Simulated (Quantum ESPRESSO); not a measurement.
Worked example: self-consistent single point of ZrO2 (P4_2/nmc, 6 atoms in the cell) in Quantum ESPRESSO.

Method of the run: PBE+U, GBRV 1.5 ultrasoft (PBE) pseudopotentials (plane waves; Quantum ESPRESSO).

```
ZrO2
1.0
    3.55625     0.00000     0.00000
    0.00000     3.55625     0.00000
    0.00000     0.00000     5.16141
Zr O
2 4
Cartesian
  0.00000   0.00000   0.00000
  1.77812   1.77812   2.58071
  0.00000   1.77812   1.55756
  0.00000   1.77812   4.13827
  1.77812   0.00000   1.02315
  1.77812   0.00000   3.60385
```

Reference input (self-consistent single point, DFT, PBE, plane waves, GBRV 1.5 ultrasoft (PBE) pseudopotentials): ecutwfc = 40 Ry; ecutrho = 320 Ry; occupations = smearing; smearing = fd; degauss = 0.000734986 Ry; potentials = {Zr: zr_pbe_v1.uspp.F.UPF, O: o_pbe_v1.2.uspp.F.UPF}; K_POINTS = automatic 9 9 7 0 0 0; conv_thr = 1e-09 Ry; mixing_beta = 0.7. This run's input differs from it in these lines:

```diff
@@ -38,2 +38,4 @@
    0.00000000     0.00000000     9.75365699
+HUBBARD {ortho-atomic}
+U Zr-4d 4
```

The program printed (abridged):

```
     Self-consistent Calculation

     iteration #  1     ecut=    40.00 Ry     beta= 0.70

     =================== HUBBARD OCCUPATIONS ===================
     ------------------------ ATOM    1 ------------------------
     Tr[ns(  1)] =   1.22992
     eigenvalues:
       0.071  0.076  0.151  0.151  0.166
     ------------------------ ATOM    2 ------------------------
     Tr[ns(  2)] =   1.22992
     eigenvalues:
       0.071  0.076  0.151  0.151  0.166

     Number of occupied Hubbard levels =    2.4598

     negative rho (up, down):  1.261E-01 0.000E+00

     total energy              =    -326.69245539 Ry
   [... lines left out ...]
     estimated scf accuracy    <       4.31655996 Ry

     iteration #  3     ecut=    40.00 Ry     beta= 0.70

     negative rho (up, down):  1.281E-01 0.000E+00

     total energy              =    -327.91503995 Ry
     estimated scf accuracy    <       0.01789568 Ry

   [... 11 blocks of this kind left out ...]

     iteration # 15     ecut=    40.00 Ry     beta= 0.70

     negative rho (up, down):  1.305E-01 0.000E+00

     total energy              =    -327.92970508 Ry
     estimated scf accuracy    <          1.0E-09 Ry

     iteration # 16     ecut=    40.00 Ry     beta= 0.70

     negative rho (up, down):  1.305E-01 0.000E+00
     End of self-consistent calculation

     =================== HUBBARD OCCUPATIONS ===================
     ------------------------ ATOM    1 ------------------------
     Tr[ns(  1)] =   2.00747
     eigenvalues:
       0.126  0.136  0.241  0.241  0.259
     ------------------------ ATOM    2 ------------------------
     Tr[ns(  2)] =   2.00747
     eigenvalues:
       0.126  0.136  0.241  0.241  0.259

     Number of occupied Hubbard levels =    4.0149

     the Fermi energy is    13.5715 ev

!    total energy              =    -327.92970508 Ry
     estimated scf accuracy    <          2.7E-10 Ry
     smearing contrib. (-TS)   =       0.00000000 Ry
     internal energy E=F+TS    =    -327.92970508 Ry

     Hubbard energy            =       0.46211267 Ry

     convergence has been achieved in  16 iterations

   [... lines left out ...]
     Total force =     0.038194     Total SCF correction =     0.000003
   [... lines left out ...]

     negative rho (up, down):  1.305E-01 0.000E+00
          total   stress  (Ry/bohr**3)                   (kbar)     P=      189.44
   0.00135542   0.00000000   0.00000000          199.39        0.00        0.00
   0.00000000   0.00135542   0.00000000            0.00      199.39        0.00
   0.00000000   0.00000000   0.00115242            0.00        0.00      169.53

   JOB DONE.
```

The run converged in 16 iterations. Against the reference run the pressure goes from 13.54 to 18.94 GPa, the largest force goes from 0.193 to 0.491 eV/Å and the gap on the mesh goes from 4.174 to 5.077 eV.

The starting cell comes from a database of computed structures (which also holds hypothetical and non-ambient phases and stackings), without a prior relaxation at this level. Its lattice was rescaled by a random factor within 2.5 % of one. Spin polarisation is off. The U value is a test value. With a pressure of about 19 GPa the cell is away from its equilibrium volume at this level.

Cost on one core of a shared machine: roughly 3 min.
